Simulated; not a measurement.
A structure of GaS on MoTe2 (MoTe2 trigonal-prismatic (1H); the planes next to the gap being Te below and S above; layers strained to one cell) off equilibrium:

```xyz
7
Lattice="3.5036 0.0000 0.0000 -1.7518 3.0342 0.0000 0.0000 0.0000 29.3600" Properties=species:S:1:pos:R:3 pbc="T T T"
Te     1.7518     1.0114     9.0000
Mo     0.0000     2.0228    10.8100
Te     1.7518     1.0114    12.6200
S      0.0000     2.0228    15.7200
Ga     0.0000     0.0000    16.8100
Ga     0.0000     0.0000    19.2700
S      0.0000     2.0228    20.3600
```

All values below come from PBE (plane waves to 420 eV, PAW). No spin–orbit coupling; the runs are not spin-polarised. Its k-point mesh 9×9×1, Fermi–Dirac width 0.01 eV. A dipole correction is on.

Task: What forces act on the atoms (eV/Å, in the order given)?

Result: 
```tsv
atom	Fx	Fy	Fz
Te1	0.000	0.000	-0.233
Mo2	0.000	0.000	-0.044
Te3	0.000	0.000	0.043
S4	0.000	0.000	-0.354
Ga5	0.000	0.000	0.501
Ga6	0.000	0.000	-0.428
S7	0.000	0.000	0.516
```
